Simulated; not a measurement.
The starting structures come from a database of crystals and need not be the phases stable at ambient conditions.

 Where the default PAW files enter, the runs use the earlier of the program's two default sets.

Inside the gap of an insulator the Bloch states are evanescent, with a wavenumber k + iκ along the transport direction.

Here is the system:

```yaml
crystal:
  lattice:
    - [6.21932, 0.00000, 0.00000]
    - [3.10966, 15.55325, -0.06176]
    - [3.10966, -0.20016, 1.78417]
  atoms:
    - { symbol: Ga, position: [0.33743, 0.32924, 0.32924] }
    - { symbol: Ga, position: [0.66257, 0.67076, 0.67076] }
    - { symbol: Ga, position: [0.50409, 0.82924, 0.82924] }
    - { symbol: Ga, position: [0.49591, 0.17076, 0.17076] }
    - { symbol: S, position: [0.76698, 0.89969, 0.89969] }
    - { symbol: S, position: [0.23302, 0.10031, 0.10031] }
    - { symbol: S, position: [0.93364, 0.39969, 0.39969] }
    - { symbol: S, position: [0.06636, 0.60031, 0.60031] }
```

Space group of this cell: P6_3/mmc. The cell was relaxed by PBE-D3(BJ); by PBEsol its mean pressure is -0.9 GPa.

Transport runs along the normal of the first two printed cell vectors, the (111) plane of the conventional cell.

The gap is the functional's own. No spin-orbit coupling. Mid-gap values are interpolated on the energy grid.

Problem. Predict the band gap and the smallest decay constant κ at mid-gap from PBEsol.

Solution. Gap 1.44 eV on a 16×16×16 mesh; κ = 0.160 1/Å, at the zone centre.
